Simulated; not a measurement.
## A computed series for AlN: response to strain

The reference is AlN in the wurtzite structure (space group P6_3mc, No. 186; a = 3.130 Å, c = 5.018 Å). Axes: x lies along a and z along c of the hexagonal cell.

Strains are applied to the cell and any free atomic positions relax; under biaxial strain the out-of-plane vector relaxes too; under stress the whole cell relaxes.

Level of theory: plane-wave PAW DFT at the PBE level (unnamed code 420 eV), no spin-orbit coupling.

Notes on the quantities. pressure: mean of the normal stresses, compression positive; energy relative to the base: free energy F.

```json
[
 {"change": "base", "pressure": "0.00 GPa", "band gap": "4.03 eV", "energy relative to the base": "0 meV/atom"},
 {"change": "biaxial strain −0.89 %, plane normal [001], relaxed out of plane", "pressure": "2.74 GPa", "band gap": "4.21 eV", "energy relative to the base": "–"},
 {"change": "biaxial strain +0.63 %, plane normal [001], relaxed out of plane", "pressure": "-1.83 GPa", "band gap": "3.91 eV", "energy relative to the base": "–"},
 {"change": "isotropic strain −4.41 %", "pressure": "33.99 GPa", "band gap": "5.10 eV", "energy relative to the base": "+128 meV/atom"},
 {"change": "isotropic strain −1.98 %", "pressure": "13.03 GPa", "band gap": "4.56 eV", "energy relative to the base": "+24 meV/atom"},
 {"change": "isotropic strain +0.32 %", "pressure": "-1.82 GPa", "band gap": "3.95 eV", "energy relative to the base": "+0.6 meV/atom"},
 {"change": "uniaxial strain ε_xx = −2.75 %", "pressure": "5.81 GPa", "band gap": "4.32 eV", "energy relative to the base": "+9.8 meV/atom"},
 {"change": "uniaxial strain ε_zz = −4.66 %", "pressure": "9.19 GPa", "band gap": "4.15 eV", "energy relative to the base": "+25 meV/atom"},
 {"change": "tensor shear ε_yz = −1.36 %", "pressure": "0.01 GPa", "band gap": "3.99 eV", "energy relative to the base": "+2.7 meV/atom"},
 {"change": "uniaxial stress, 1 GPa compression along x", "pressure": "–", "band gap": "4.06 eV", "energy relative to the base": "+0.1 meV/atom"}
]
```

Beyond what the load breaks, stability against distortions was not tested.
